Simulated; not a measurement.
**Effect of Al → Sc on Ti3Al**

Base system: Ti₃Al (space group P6_3/mmc, No. 194; a = 5.756 Å, c = 4.655 Å).

Perturbation: full substitution Al → Sc; the structure is relaxed again.

Level of theory: PBE, no spin-orbit coupling. k-mesh 9×9×10 (Γ-centred); smearing 0.05 eV (Fermi–Dirac), for the changed cell.

| quantity | base | changed | shift |
|---|---|---|---|
| volume per atom | 16.69 Å³ | 18.90 Å³ | +2.202 Å³ |
| density | 4.24 g/cm³ | 4.14 g/cm³ | -0.10 g/cm³ |
| lattice parameter a | 5.756 Å | 6.079 Å | +0.3235 Å |
| c/a ratio | 0.809 | 0.777 | -0.032 |
| space group | P6_3/mmc (No. 194) | P6_3/mmc (No. 194) | – |
| shortest interatomic distance | 2.825 Å | 2.905 Å | +0.0808 Å |
| band gap | zero | zero | – |

Final structure:

```yaml
crystal:
  lattice:
    - [6.07916, 0.00000, 0.00000]
    - [-3.03958, 5.26471, 0.00000]
    - [0.00000, 0.00000, 4.72321]
  atoms:
    - { symbol: Ti, position: [0.83928, 0.67857, 0.25000] }
    - { symbol: Ti, position: [0.16072, 0.83928, 0.75000] }
    - { symbol: Ti, position: [0.32143, 0.16072, 0.25000] }
    - { symbol: Ti, position: [0.16072, 0.32143, 0.75000] }
    - { symbol: Ti, position: [0.83928, 0.16072, 0.25000] }
    - { symbol: Ti, position: [0.67857, 0.83928, 0.75000] }
    - { symbol: Sc, position: [0.33333, 0.66667, 0.25000] }
    - { symbol: Sc, position: [0.66667, 0.33333, 0.75000] }
```

No phonon test of stability was made. As relaxed here, ScTi3 is a hypothetical phase, not in the database extracts checked. All final runs are without spin polarisation.
